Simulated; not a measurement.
Element substitutions in Sn

Base system: Sn (space group I4_1/amd, No. 141).

```xyz
2
Lattice="-2.9166 2.9166 1.5790 2.9166 -2.9166 1.5790 2.9166 2.9166 -1.5790" Properties=species:S:1:pos:R:3 pbc="T T T"
Sn     0.0000     2.9166     0.7895
Sn     0.0000     0.0000     0.0000
```

Each row replaces one element on all its sites; cell and atoms are relaxed.

Levels (PAW, earlier PAW set): PBEsol (420 eV, spin-orbit coupling left out); r2SCAN (500 eV, spin-orbit coupling left out); PBEsol+SOC (420 eV, with spin-orbit coupling).

Band gaps by level, all at the geometries relaxed with PBEsol:

```tsv
case	PBEsol	r2SCAN	PBEsol+SOC
base	zero	zero	zero
Sn → C	4.04 eV	4.38 eV	4.03 eV
Sn → V	zero	zero	zero
Sn → Cd	zero	zero	zero
```

Single points use the geometry relaxed with PBEsol. Differences between runs with and without spin-orbit coupling are approximate. Whether these cells are dynamically stable was not tested. As relaxed here, V and Cd are hypothetical phases, not in the database extracts checked. Seeded moments were not kept for Sn → V. The runs without spin-orbit coupling are not spin-polarised. C (to Fd-3m) changed shape or symmetry markedly on relaxing and may have left the parent's structure type.
